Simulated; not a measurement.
**Mn₃N₂ (space group I4/mmm, No. 139; ferromagnetic; a cell from a computed database, its experimental status unchecked)**

```cif
data_Mn3N2
_chemical_formula_sum 'Mn3 N2'
_space_group_name_H-M_alt 'P 1'
_space_group_IT_number 1
_cell_length_a 6.24591
_cell_length_b 6.24591
_cell_length_c 6.24591
_cell_angle_alpha 154.148
_cell_angle_beta 154.148
_cell_angle_gamma 36.884
loop_
_space_group_symop_operation_xyz
  'x, y, z'
loop_
_atom_site_label
_atom_site_type_symbol
_atom_site_fract_x
_atom_site_fract_y
_atom_site_fract_z
_atom_site_occupancy
Mn1 Mn 0.67874 0.67874 0.00000 1
Mn2 Mn 0.32126 0.32126 0.00000 1
Mn3 Mn 0.00000 0.00000 0.00000 1
N1 N 0.84331 0.84331 0.00000 1
N2 N 0.15669 0.15669 0.00000 1
```

The values are results of PBEsol, PAW, 420 eV (without spin-orbit coupling), not measurements. Settings: 16×16×16 k-points, 0.05 eV Fermi–Dirac smearing.

```json
{
  "volume_per_atom": "9.25 Å³",
  "density": "6.92 g/cm³",
  "band_gap": "zero",
  "magnetic_state": "ferromagnetic",
  "total_energy": "-2472.928 eV/atom (σ→0; compares only within this code and set-up)"
}
```

The magnetic state is the one reached from the starting moments; the real material's order can differ, and small cells can't hold many antiferromagnetic ones. Whether these cells are dynamically stable was not tested.
